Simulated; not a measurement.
Step 5 of a relaxation of a melt-quenched model of amorphous Si₂₄O₄₈Rh. It is a model cell: composition and starting density were chosen by hand, and all elements were melted together.

```
CELL_PARAMETERS angstrom
     10.32154     0.00000     0.00000
      0.00000    10.32154     0.00000
      0.00000     0.00000    10.32154
ATOMIC_POSITIONS crystal
  Si 0.06497 0.49071 0.19154
  Si 0.21923 0.11373 0.58670
  Si 0.18036 0.31932 0.00306
  Si 0.43793 0.23150 0.97959
  Si 0.91364 0.68641 0.10593
  Si 0.48291 0.73872 0.22034
  Si 0.74811 0.20644 0.72190
  Si 0.80291 0.47389 0.27032
  Si 0.58014 0.48290 0.07007
  Si 0.30933 0.87461 0.77517
  Si 0.33339 0.62574 0.60861
  Si 0.02103 0.95149 0.42989
  Si 0.81848 0.74486 0.85369
  Si 0.06495 0.86434 0.94191
  Si 0.94583 0.14379 0.95034
  Si 0.54128 0.80950 0.48863
  Si 0.82529 0.07848 0.22362
  Si 0.54352 0.01193 0.14483
  Si 0.20329 0.71228 0.35911
  Si 0.45769 0.09489 0.41283
  Si 0.71621 0.26288 0.43731
  Si 0.30547 0.35197 0.75543
  Si 0.66449 0.50613 0.77717
  Si 0.61468 0.93234 0.73662
  O  0.52503 0.10177 0.01312
  O  0.43005 0.27417 0.82387
  O  0.97207 0.78542 0.83782
  O  0.78502 0.20219 0.31091
  O  0.64462 0.85659 0.59853
  O  0.14138 0.85559 0.38045
  O  0.57163 0.19915 0.45346
  O  0.94490 0.00738 0.29767
  O  0.83406 0.63643 0.24530
  O  0.01935 0.80634 0.08650
  O  0.46649 0.90264 0.79025
  O  0.18071 0.39900 0.14036
  O  0.33775 0.73251 0.27933
  O  0.58557 0.76115 0.34280
  O  0.72517 0.42129 0.40047
  O  0.46935 0.68171 0.54914
  O  0.48973 0.35310 0.06739
  O  0.08748 0.07623 0.50788
  O  0.21542 0.24773 0.67476
  O  0.34880 0.47762 0.66652
  O  0.79397 0.22810 0.57071
  O  0.95006 0.41289 0.26985
  O  0.49284 0.86315 0.12187
  O  0.85798 0.12896 0.07872
  O  0.51293 0.60326 0.14674
  O  0.32569 0.15017 0.47491
  O  0.71534 0.44156 0.14229
  O  0.86494 0.16392 0.81730
  O  0.60000 0.52771 0.92083
  O  0.78674 0.61307 0.77003
  O  0.79382 0.71334 0.00876
  O  0.03534 0.01749 0.93522
  O  0.72315 0.86843 0.83116
  O  0.69255 0.99395 0.19811
  O  0.03554 0.27006 0.97336
  O  0.22704 0.63061 0.49278
  O  0.22322 0.40945 0.87915
  O  0.25483 0.99183 0.68316
  O  0.63864 0.08966 0.72722
  O  0.11348 0.61292 0.27628
  O  0.92541 0.87811 0.53045
  O  0.46130 0.94527 0.46751
  O  0.70234 0.35043 0.77065
  O  0.28856 0.72916 0.71763
  O  0.99255 0.55510 0.06492
  O  0.22094 0.86091 0.90873
  O  0.45660 0.08587 0.25526
  O  0.28659 0.20274 0.02025
  Rh 0.83165 0.76076 0.41217
```

Level of theory: PBE, scalar-relativistic without spin-orbit coupling (plane waves to 420 eV, PAW). Sampling: the zone centre alone; Fermi-Dirac width 0.02 eV; collinear spin, started from a total moment of 1 μB (at the end a net moment of 1.0 μB, with unpaired spins of both signs, a broken-symmetry state; no other order was tried).

Problem. List the forces that the calculation returns.

Solution. 
```json
[
 {"atom": "Si1", "Fx": "0.00", "Fy": "-0.02", "Fz": "-0.03"},
 {"atom": "Si2", "Fx": "-0.05", "Fy": "-0.01", "Fz": "0.01"},
 {"atom": "Si3", "Fx": "-0.03", "Fy": "0.02", "Fz": "-0.01"},
 {"atom": "Si4", "Fx": "-0.01", "Fy": "0.01", "Fz": "-0.01"},
 {"atom": "Si5", "Fx": "-0.12", "Fy": "-0.12", "Fz": "-0.07"},
 {"atom": "Si6", "Fx": "-0.16", "Fy": "0.01", "Fz": "-0.26"},
 {"atom": "Si7", "Fx": "-0.03", "Fy": "0.04", "Fz": "-0.09"},
 {"atom": "Si8", "Fx": "0.00", "Fy": "-0.02", "Fz": "-0.15"},
 {"atom": "Si9", "Fx": "-0.02", "Fy": "-0.07", "Fz": "-0.12"},
 {"atom": "Si10", "Fx": "-0.03", "Fy": "0.04", "Fz": "0.03"},
 {"atom": "Si11", "Fx": "0.02", "Fy": "-0.03", "Fz": "0.06"},
 {"atom": "Si12", "Fx": "0.01", "Fy": "0.08", "Fz": "0.16"},
 {"atom": "Si13", "Fx": "-0.01", "Fy": "-0.02", "Fz": "0.02"},
 {"atom": "Si14", "Fx": "0.01", "Fy": "0.01", "Fz": "0.01"},
 {"atom": "Si15", "Fx": "-0.07", "Fy": "0.08", "Fz": "-0.05"},
 {"atom": "Si16", "Fx": "-0.05", "Fy": "-0.01", "Fz": "0.18"},
 {"atom": "Si17", "Fx": "-0.01", "Fy": "0.02", "Fz": "-0.06"},
 {"atom": "Si18", "Fx": "-0.01", "Fy": "0.05", "Fz": "-0.03"},
 {"atom": "Si19", "Fx": "0.01", "Fy": "-0.03", "Fz": "-0.05"},
 {"atom": "Si20", "Fx": "-0.01", "Fy": "0.04", "Fz": "0.02"},
 {"atom": "Si21", "Fx": "0.06", "Fy": "0.00", "Fz": "-0.07"},
 {"atom": "Si22", "Fx": "-0.02", "Fy": "0.01", "Fz": "-0.01"},
 {"atom": "Si23", "Fx": "0.27", "Fy": "-0.18", "Fz": "0.20"},
 {"atom": "Si24", "Fx": "-0.02", "Fy": "0.07", "Fz": "0.09"},
 {"atom": "O25", "Fx": "0.02", "Fy": "-0.03", "Fz": "0.01"},
 {"atom": "O26", "Fx": "0.03", "Fy": "0.01", "Fz": "0.00"},
 {"atom": "O27", "Fx": "0.01", "Fy": "0.01", "Fz": "0.00"},
 {"atom": "O28", "Fx": "0.01", "Fy": "-0.06", "Fz": "0.07"},
 {"atom": "O29", "Fx": "-0.02", "Fy": "0.02", "Fz": "0.02"},
 {"atom": "O30", "Fx": "-0.14", "Fy": "-0.07", "Fz": "0.01"},
 {"atom": "O31", "Fx": "-0.03", "Fy": "0.00", "Fz": "-0.03"},
 {"atom": "O32", "Fx": "0.06", "Fy": "-0.05", "Fz": "-0.01"},
 {"atom": "O33", "Fx": "0.16", "Fy": "0.15", "Fz": "-0.03"},
 {"atom": "O34", "Fx": "-0.01", "Fy": "0.00", "Fz": "0.09"},
 {"atom": "O35", "Fx": "0.03", "Fy": "0.00", "Fz": "-0.03"},
 {"atom": "O36", "Fx": "-0.02", "Fy": "0.01", "Fz": "0.02"},
 {"atom": "O37", "Fx": "0.07", "Fy": "0.01", "Fz": "0.08"},
 {"atom": "O38", "Fx": "0.15", "Fy": "-0.05", "Fz": "-0.06"},
 {"atom": "O39", "Fx": "0.01", "Fy": "0.01", "Fz": "0.03"},
 {"atom": "O40", "Fx": "0.00", "Fy": "0.08", "Fz": "-0.06"},
 {"atom": "O41", "Fx": "-0.01", "Fy": "0.01", "Fz": "0.01"},
 {"atom": "O42", "Fx": "0.02", "Fy": "0.00", "Fz": "-0.03"},
 {"atom": "O43", "Fx": "0.02", "Fy": "0.01", "Fz": "0.02"},
 {"atom": "O44", "Fx": "-0.04", "Fy": "0.01", "Fz": "-0.05"},
 {"atom": "O45", "Fx": "-0.11", "Fy": "0.05", "Fz": "0.05"},
 {"atom": "O46", "Fx": "-0.02", "Fy": "0.00", "Fz": "0.04"},
 {"atom": "O47", "Fx": "0.01", "Fy": "-0.04", "Fz": "0.06"},
 {"atom": "O48", "Fx": "0.01", "Fy": "0.03", "Fz": "0.06"},
 {"atom": "O49", "Fx": "0.02", "Fy": "-0.02", "Fz": "0.13"},
 {"atom": "O50", "Fx": "0.02", "Fy": "0.01", "Fz": "0.01"},
 {"atom": "O51", "Fx": "0.01", "Fy": "-0.01", "Fz": "0.08"},
 {"atom": "O52", "Fx": "0.05", "Fy": "-0.06", "Fz": "0.01"},
 {"atom": "O53", "Fx": "-0.01", "Fy": "0.12", "Fz": "-0.07"},
 {"atom": "O54", "Fx": "-0.15", "Fy": "-0.06", "Fz": "-0.05"},
 {"atom": "O55", "Fx": "0.03", "Fy": "0.00", "Fz": "-0.02"},
 {"atom": "O56", "Fx": "-0.02", "Fy": "-0.03", "Fz": "-0.03"},
 {"atom": "O57", "Fx": "-0.03", "Fy": "-0.01", "Fz": "0.04"},
 {"atom": "O58", "Fx": "-0.03", "Fy": "-0.04", "Fz": "0.03"},
 {"atom": "O59", "Fx": "0.06", "Fy": "-0.06", "Fz": "0.01"},
 {"atom": "O60", "Fx": "0.00", "Fy": "-0.01", "Fz": "-0.02"},
 {"atom": "O61", "Fx": "0.01", "Fy": "0.02", "Fz": "0.01"},
 {"atom": "O62", "Fx": "0.01", "Fy": "-0.01", "Fz": "-0.03"},
 {"atom": "O63", "Fx": "0.06", "Fy": "-0.05", "Fz": "-0.06"},
 {"atom": "O64", "Fx": "0.01", "Fy": "0.07", "Fz": "0.03"},
 {"atom": "O65", "Fx": "0.06", "Fy": "-0.04", "Fz": "-0.34"},
 {"atom": "O66", "Fx": "0.04", "Fy": "-0.07", "Fz": "-0.05"},
 {"atom": "O67", "Fx": "-0.03", "Fy": "0.17", "Fz": "0.05"},
 {"atom": "O68", "Fx": "0.03", "Fy": "-0.04", "Fz": "0.03"},
 {"atom": "O69", "Fx": "-0.02", "Fy": "0.03", "Fz": "0.00"},
 {"atom": "O70", "Fx": "0.02", "Fy": "-0.01", "Fz": "-0.01"},
 {"atom": "O71", "Fx": "0.00", "Fy": "-0.01", "Fz": "0.01"},
 {"atom": "O72", "Fx": "0.00", "Fy": "0.00", "Fz": "0.01"},
 {"atom": "Rh73", "Fx": "-0.12", "Fy": "-0.02", "Fz": "0.19"}
]
```
(forces in eV/Å)
